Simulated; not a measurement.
## Worked sum: surface energy of the MgB2(0001) slab, the mean of its two faces, with the listed reservoirs for the atoms in excess

Consider the surface energy of the MgB2(0001) slab, the mean of its two faces, with the listed reservoirs for the atoms in excess. Reaction: Mg (hcp) + 4 MgB2 (P6/mmm) → cell A.

A: a slab of MgB2 (P6/mmm) cut along (0001), 13 atoms, hexagonal cell of 3.08 Å (8.2 Å²), symmetry P6/mmm, 13.9 Å thick under 16 Å of vacuum, in-plane vectors held at the crystal's; planes from bottom to top: Mg | B2 | Mg | B2 | Mg | B2 | Mg | B2 | Mg; all atoms within 0.5 Å of the crystal's sites, so no reconstruction; spin state with PBE: run without spin.

Setting: static, neutral cells (PAW) whose structures rest at the PBE level. The program runs with its default PAW set. Other levels take these structures. The lattices are those relaxed with PBE, so at other levels the solids can be strained, which adds to the spread. A dispersion term (D3(BJ), or D4 for r2SCAN) was computed beside these levels and is taken off wherever the name lacks it.

Total energies of the cells in eV, at zero smearing width. They compare only within one column; the weights balance every element.

```json
[
 {"cell": "A: MgB2(0001) slab", "atoms": "13", "weight": "+1", "r2SCAN": "-10885.66832", "PBEsol": "-10782.27543"},
 {"cell": "Mg (hcp)", "atoms": "2", "weight": "−1/2", "r2SCAN": "-3852.81142", "PBEsol": "-3824.10091"},
 {"cell": "MgB2 (P6/mmm)", "atoms": "3", "weight": "−4", "r2SCAN": "-2240.06540", "PBEsol": "-2217.79262"}
]
```

r2SCAN: (-10885.66832) − 1/2 × (-3852.81142) − 4 × (-2240.06540) = 0.9990 eV; dividing by 2 × 8.202 Å² and converting at 16.022 J/m² per eV/Å² gives 0.98 J/m².

PBEsol: (-10782.27543) − 1/2 × (-3824.10091) − 4 × (-2217.79262) = 0.9455 eV; dividing by 2 × 8.202 Å² and converting at 16.022 J/m² per eV/Å² gives 0.92 J/m².
